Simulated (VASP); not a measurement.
**AlN: energy against strain**

AlN (zinc blende, F-43m, 10.415 Å³/atom and stress up to 0.02 GPa in the relaxed cell, cube axes along x, y and z) under a strain ε along a cube axis (axis z), the other axes held. r2SCAN in VASP (plane waves, PAW), 600 eV, 12×12×12 Γ-centred mesh, Gaussian smearing 0.05 eV; ions are relaxed, or left where forces stay under 0.02 eV/Å, within the symmetry of each cell.

Here s stands for strain and y for E less E0.

```
strain (%)  E less E0 (meV/atom)
----------  --------------------
-1.50                       2.47
-1.00                       1.07
-0.50                       0.28
0.00                        0.00
0.50                        0.22
1.00                        0.95
1.50                        2.18
3.00                           ?
```

Fit y against s with a parabola, and predict the withheld value at s = 3.00.

Least squares gives y = -0.011 - 0.0836·s + 1.0357·s². Residuals (row less fit): 0.025, -0.038, -0.010, 0.011, 0.014, 0.009, -0.014; standard error 0.026 (degrees of freedom: 4). Twice the quadratic coefficient over the volume, 2 × 1.0357 meV × 10⁴ × 0.1602 / 10.415 Å³, is the elastic constant C11 = 319 ± 4 GPa (± standard error of the fit, which holds the terms cut off). At the withheld row, y = -0.011 - 0.0836 × 3.0 + 1.0357 × 3.0² = 9.059 meV/atom. The calculation gives 8.85 meV/atom, 0.209 meV/atom below the prediction (2.4 % of the range of y in the table). The row lies outside the fitted rows, so this is an extrapolation. From the scatter of the fitted rows alone, a prediction at this place has a standard error of 0.101 meV/atom, so the miss is 2.1 times that.

A polynomial of degree 3 through the 12 other runs of the series gives 8.89 there, so most of the miss is curvature that the fit leaves out. AlN is here a metastable form; wurtzite is the usual one. Rows are the converged runs of the series near zero and its far end; series whose fitted rows scatter by over a few per cent of the range, as at a crossing or softening among them, aren't shown in this form, nor equations of state whose B0' disagrees with the runs' pressures. Most that stay on the fit to the last digits aren't either.
